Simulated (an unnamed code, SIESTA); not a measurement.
One structure in several programs: BaN₂ (C2/c, 6 atoms in the cell)

Self-consistent single point.

```xyz
6
Lattice="3.6085 -2.2401 0.0000 3.6085 2.2401 0.0000 -1.9180 0.0000 7.1033" Properties=species:S:1:pos:R:3 pbc="T T T"
Ba     2.1701     1.3258     5.3275
Ba     3.1290    -1.3258     1.7758
N      1.0976    -0.6584     3.8727
N      4.2015     0.6584     3.2306
N      3.2425    -0.6584     6.7823
N      2.0566     0.6584     0.3211
```

Shared settings, as the unnamed code writes them: kpoints.mp_grid.grid = 6 6 4; magnetization.spin_orbit = true; scf.occupations.method = fermi_dirac; scf.occupations.width = 0.1 eV. Potentials and cutoffs stand in the table.

```tsv
code	model	pressure without Pulay correction (GPa)	largest force (eV/Å)	cutoff
SIESTA	GGA PBEsol with spin-orbit coupling, numerical atomic orbitals DZP, PseudoDojo PBEsol fully relativistic norm-conserving potentials (rewritten from UPF to PSML)	–	4.176	grid 400 Ry
unnamed code	PBEsol with spin-orbit coupling, PAW files made with PBE	-4.97	0.562	420 eV
```

Size of the force on each atom (eV/Å): Sizes of forces hide their directions: on the N atoms, the two programs' forces point in nearly opposite directions, so they disagree by more than the sizes suggest.

| code | Ba1 | Ba2 | N3 | N4 | N5 | N6 |
|---|---|---|---|---|---|---|
| SIESTA | 0.323 | 0.323 | 4.176 | 4.176 | 4.176 | 4.176 |
| unnamed code | 0.248 | 0.248 | 0.562 | 0.562 | 0.562 | 0.562 |

A dash marks a value that a program does not give, or that is left out as unsure.

No clean gap comes from SIESTA and the unnamed code: levels at the Fermi energy touch, overlap or are partly filled at this smearing.

The spread over the programs that give each value: largest force within 3.614 eV/Å.

SIESTA uses small atom-centred bases, whose incompleteness enters pressures, forces and empty levels differently from a plane-wave cutoff.

The starting cell comes from a database of computed structures (which also holds hypothetical and non-ambient phases and stackings), without a prior relaxation at this level. Its lattice was rescaled by a random factor within 2.5 % of one.

Keys are those of the unnamed code.
